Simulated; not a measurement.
A calculation on WSe2 (P-6m2, No. 187, 9 atoms in the cell, a stack of three layers with a vacuum gap between its periodic copies; start mp-1025572; a measured phase of this formula has another space group) returned lattice constant a 3.249 Å, cohesive energy 6.34 eV/atom, band gap 1.07 eV.

Which level of theory produced these numbers?
(A) r²SCAN
(B) PBEsol
(C) r²SCAN+rVV10
(D) LDA

D, LDA

The others give: r²SCAN 3.315 Å, 4.95 eV/atom, 1.51 eV; PBEsol 3.271 Å, 5.65 eV/atom, 1.23 eV; r²SCAN+rVV10 3.299 Å, 5.21 eV/atom, 1.21 eV.

Unless a cell is named, each level is at its own relaxed cell (LDA 28.97, PBEsol 30.04, r²SCAN 31.51, r²SCAN+rVV10 21.30 Å³/atom). With LDA, PBEsol and r²SCAN the volume includes the vacuum gap left over from the start, so it is no property of the material. With r²SCAN+rVV10 the relaxation closed the gap, so its values are for a bulk stack of layers and the others' for a separated three-layer film.

Spin–orbit coupling is included only where a level's name says +SOC; with heavier elements it mostly lowers gaps and can invert bands. Density-functional gaps are differences of (generalised) Kohn–Sham levels.

The crystal itself was run without spin with r²SCAN, PBEsol, r²SCAN+rVV10, LDA; a magnetic state was not tried in these runs.

Caveats: the relaxation could not lower the start's symmetry, so the cell can be a saddle point above a distorted one (r²SCAN, PBEsol, r²SCAN+rVV10, LDA). The program's density-functional and Hartree–Fock values are scalar-relativistic unless marked +SOC, with PAW data made under PBE.

A start named mp-… is a Materials Project structure, which need not be a measured phase.
